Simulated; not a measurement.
Start of a relaxation of AlN-ML on WS2 (WS2 trigonal-prismatic (1H); AlN-ML a predicted or substrate-bound sheet, here free; layers strained to one cell):

```yaml
crystal:
  lattice:
    - [3.15936, 0.00000, 0.00000]
    - [-1.57968, 2.73608, 0.00000]
    - [0.00000, 0.00000, 24.49000]
  atoms:
    - { symbol: S, position: [0.66667, 0.33333, 0.36750] }
    - { symbol: W, position: [0.33333, 0.66667, 0.43160] }
    - { symbol: S, position: [0.66667, 0.33333, 0.49571] }
    - { symbol: Al, position: [0.66667, 0.33333, 0.63250] }
    - { symbol: N, position: [0.33333, 0.66667, 0.63250] }
```

These are PBE+D3(BJ) (plane waves to 420 eV, PAW) values and carry that method's errors. Scalar-relativistic, without spin–orbit coupling. Its k-point mesh 12×12×1, Fermi–Dirac width 0.01 eV. A dipole correction is on.

Held fixed: the whole cell; free forces relaxed under 0.012 eV/Å.

Question: What does it relax into, and how much energy is released?

Answer: The energy falls by 0.057 eV, and the end has space group P3m1, which the start had and the run cannot lower; the largest move of an atom within the cell is 0.307 Å (Al4).

```yaml
crystal:
  lattice:
    - [3.15936, 0.00000, 0.00000]
    - [-1.57968, 2.73608, 0.00000]
    - [0.00000, 0.00000, 24.49000]
  atoms:
    - { symbol: S, position: [0.66667, 0.33333, 0.37507] }
    - { symbol: W, position: [0.33333, 0.66667, 0.43939] }
    - { symbol: S, position: [0.66667, 0.33333, 0.50370] }
    - { symbol: Al, position: [0.66667, 0.33333, 0.61997] }
    - { symbol: N, position: [0.33333, 0.66667, 0.62169] }
```
